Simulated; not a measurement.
**Response to strain in GaN**

Start from GaN in the zinc blende structure (space group F-43m, No. 216).

```
GaN
1.0
    0.00000     2.27425     2.27425
    2.27425     0.00000     2.27425
    2.27425     2.27425     0.00000
Ga N
1 1
Cartesian
  0.00000   0.00000   0.00000
  1.13713   1.13713   1.13713
```

Cartesian axes are those of the cell as printed.

Strains are applied to the cell and any free atomic positions relax.

Level of theory: PBE, PAW, 420 eV (scalar-relativistic without spin-orbit coupling).

Notes on the quantities. energy relative to the base: free energy F.

| case | electron mass | band gap | energy relative to the base | volume per atom |
|---|---|---|---|---|
| base | 0.14 mₑ (at Γ) | 1.54 eV | 0 meV/atom | 11.76 Å³ |
| uniaxial strain ε_zz = −2.00 % | 0.15 mₑ (at Γ) | 1.61 eV | +3.8 meV/atom | 11.53 Å³ |
| uniaxial strain ε_zz = −1.50 % | 0.15 mₑ (at Γ) | 1.59 eV | +2.1 meV/atom | 11.59 Å³ |
| uniaxial strain ε_zz = −1.00 % | 0.15 mₑ (at Γ) | … | … | 11.65 Å³ |
| uniaxial strain ε_zz = −0.50 % | 0.14 mₑ (at Γ) | 1.56 eV | +0.2 meV/atom | 11.70 Å³ |
| uniaxial strain ε_zz = +0.50 % | 0.14 mₑ (at Γ) | 1.50 eV | +0.2 meV/atom | 11.82 Å³ |
| uniaxial strain ε_zz = +1.50 % | 0.13 mₑ (at Γ) | 1.42 eV | +2.1 meV/atom | 11.94 Å³ |
| uniaxial strain ε_zz = +2.00 % | – | 1.38 eV | +3.7 meV/atom | 12.00 Å³ |
| uniaxial strain ε_zz = +2.50 % | 0.13 mₑ along z, 0.13 mₑ across (at Γ) | 1.34 eV | +5.7 meV/atom | 12.06 Å³ |
| uniaxial strain ε_zz = +3.00 % | 0.13 mₑ along z, 0.12 mₑ across (at Γ) | … | +8.2 meV/atom | 12.12 Å³ |

**Question.** Fill in the withheld entries from the trend.

**Answer.** 
- uniaxial strain ε_zz = −1.00 %, band gap: 1.57 eV
- uniaxial strain ε_zz = −1.00 %, energy relative to the base: +0.9 meV/atom
- uniaxial strain ε_zz = +3.00 %, band gap: 1.30 eV

Effective masses come from finite differences of ±0.01 Å⁻¹. Whether these cells are dynamically stable was not tested. This is not the structure that GaN has at room temperature and ambient pressure.
